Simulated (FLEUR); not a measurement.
**Short convergence ladders for Ni (Fm-3m, 1 atom in the cell)**

```
Ni
1.0
    0.00000     1.75472     1.75472
    1.75472     0.00000     1.75472
    1.75472     1.75472     0.00000
Ni
1
Direct
  0.00000   0.00000   0.00000
```
Moments meant for the start (each program seeds them in its own way; μB, in the order of the atoms Ni): 1.0.

Base method: PBE, all-electron FLAPW (FLEUR), scalar-relativistic valence.

Base settings: Kmax = 4.5 1/bohr; GmaxXC = 22.5 1/bohr; xcFunctional = pbe; jspins = 2; l_soc = F; mode = hist; fermiSmearingEnergy = 0.00367493 Htr; mesh (inpgen div1-3) = 7 7 7; inpgen gamma flag = false; Gmax = 22.5 1/bohr.

Core times come from one kind of shared machine, to one figure; runs under 30 s give none.

**The k-point mesh**

Moved along: kpt_gamma.

Only quantities that move along the ladder and can be compared are tabulated.

All runs are ferromagnetic. The moment itself changes with the mesh, so its shifts are part of the convergence error.

```tsv
kpt_div	free energy less the last step's (meV/atom)	net moment (μB/atom)	core time / last (rough)
3 3 3	72.08	1.111	–
5 5 5	60.28	0.949	–
7 7 7	5.01	0.554	–
8 8 8	-1.54	0.695	0.2
10 10 10	-1.30	0.695	0.2
15 15 15	-0.69	0.639	0.3
23 23 23	0.00	0.622	1
```

Coarsest kpt_div that holds the net moment within 0.05 μB/atom of the last step, with all finer ones: 15 15 15, at about 0.3 of the last step's time; the step before is off by 0.072 μB/atom.

State of the free energy at the end of the ladder: still drifting one way, by 1.3 meV/atom over the last two steps, so the last step is no safe reference.

**The k-point mesh at a smearing width of 0.05 eV**

In this ladder: fermiSmearingEnergy = 0.00183747 Htr. Moved along: kpt_gamma.

The second cell is the first with its lattice scaled by 0.98.

Only quantities that move along the ladder and can be compared are tabulated.

| kpt_div | free energy less the last step's (meV/atom) | energy of the compressed cell less the first (meV/atom) | net moment (μB/atom) | core time / last (rough) |
|---|---|---|---|---|
| 6 6 6 | -25.50 | 30.31 | 0.639 | – |
| 8 8 8 | -1.42 | 35.13 | 0.699 | 0.2 |
| 12 12 12 | 0.15 | 35.20 | 0.685 | 0.3 |
| 18 18 18 | -1.47 | 33.35 | 0.621 | 0.6 |
| 21 21 21 | 0.00 | 33.38 | 0.625 | 1 |

Coarsest kpt_div that holds the energy of the compressed cell less the first within 0.2 meV/atom of the last step, with all finer ones: 18 18 18; the step before is off by 1.8 meV/atom.

Coarsest kpt_div that holds the free energy within 5 meV/atom of the last step, with all finer ones: 8 8 8, at about 0.2 of the last step's time; the step before is off by 26 meV/atom.

Coarsest kpt_div that holds the net moment within 0.05 μB/atom of the last step, with all finer ones: 18 18 18; the step before is off by 0.059 μB/atom.

Two neighbours can agree and both be off: 8 8 8 and 12 12 12 differ by 0.07 meV/atom in the energy of the compressed cell less the first, yet lie about 1.8 meV/atom from the last step.

**The width of Gaussian smearing**

In this ladder: mode = gauss; kpt_div = 12 12 12; kpt_gamma = true.

Narrow widths need finer meshes than wide ones, so the last steps can hold mesh noise.

Only quantities that move along the ladder and can be compared are tabulated; pressure and forces are left out, as mesh noise rules them at narrow widths.

The moment shrinks as the width grows and is gone at the widest, so the energy steps include the smearing's weakening of the magnetism.

| fermiSmearingEnergy | total energy (no entropy term) less the last step's (meV/atom) | net moment (μB/atom) |
|---|---|---|
| 0.0367493 Htr | 305.18 | 0.000 |
| 0.0183747 Htr | 99.15 | 0.496 |
| 0.0110248 Htr | 31.92 | 0.629 |
| 0.00367493 Htr | 0.00 | 0.692 |

Widest fermiSmearingEnergy that holds the net moment within 0.05 μB/atom: not settled: the last two steps still differ by 0.063 μB/atom, over half the tolerance, so the ladder does not show it.

Widest fermiSmearingEnergy that holds the total energy (no entropy term) within 5 meV/atom: not settled: the last two steps still differ by 32 meV/atom, over half the tolerance, so the ladder does not show it.

On the base run: the starting cell has typed, rounded lattice constants, without a prior relaxation at this level. Its lattice was rescaled by up to half a per cent. With one magnetic atom in the cell only a parallel order is possible. Values depend on the basis (sphere radii, cutoffs, local orbitals), which need not be converged.

Left out of this page: 2 runs of the series outside the window shown, repeating another row's setting, or not comparable.
